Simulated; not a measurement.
# InF₃ (R-3c, No. 167; structure not from a measured cell)

Method: PBEsol (plane waves, PAW).

Settings: plane-wave cutoff 500 eV, 10×10×10 k mesh, gaussian smearing 0.02 eV, scalar-relativistic PAW data made under PBE.

Cell (relaxed at this level):

```xyz
8
Lattice="2.7037 1.5610 4.8260 -2.7037 1.5610 4.8260 0.0000 -3.1220 4.8260" Properties=species:S:1:pos:R:3 pbc="T T T"
In     0.0000     0.0000     7.2390
In     0.0000     0.0000     0.0000
F     -1.0221     1.3517     6.0325
F      1.0221    -1.3517     8.4455
F     -0.6595    -1.5610     6.0325
F      0.6595     1.5610     8.4455
F      1.6816     0.2093     6.0325
F     -1.6816    -0.2093     8.4455
```

band gap: 4.17 eV (on the SCF k mesh)

Note: the relaxation could not lower the start's symmetry, so the cell can be a saddle point above a distorted one.

Spin–orbit coupling is not included.

The computed numbers hold no vibrational or temperature effects.

Cost on a shared machine: about 8 core-minutes (a rough figure).
